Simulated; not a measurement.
The reference is Co in the hcp (Mg type) structure (space group P6_3/mmc, No. 194; a = 2.4935 Å, c = 4.0368 Å; ferromagnetic; relaxed with 0.1 eV smearing). Axes: x lies along a and z along c of the hexagonal cell.

The values are results of PBE/PAW, spin-orbit coupling left out, not measurements.

One thing is altered: uniaxial strain ε_yy = −2.00 %, all other strain components held at zero, atoms relaxed at fixed cell.

Task: Predict the stress tensor and what it implies for the stiffness.

Result: Stress of the strained cell less that of the base (GPa, compression positive):
```
    3.7     0.0     0.0
    0.0     7.7     0.0
    0.0     0.0     2.4
```

Then −Δσ_ii/ε with ε = -0.0200 gives secant stiffness values (nonlinear terms included at this strain): C22 ≈ 385 GPa, C12 ≈ 186 GPa and C23 ≈ 118 GPa.

As a check, the harmonic strain energy −½ V₀ Δσ:ε is 5.2 meV/atom; the computed energy rise is 5.1 meV/atom.

The magnetic state is the one reached from the starting moments; the real material's order can differ, and small cells can't hold many antiferromagnetic ones. Stability against distortions was not tested.
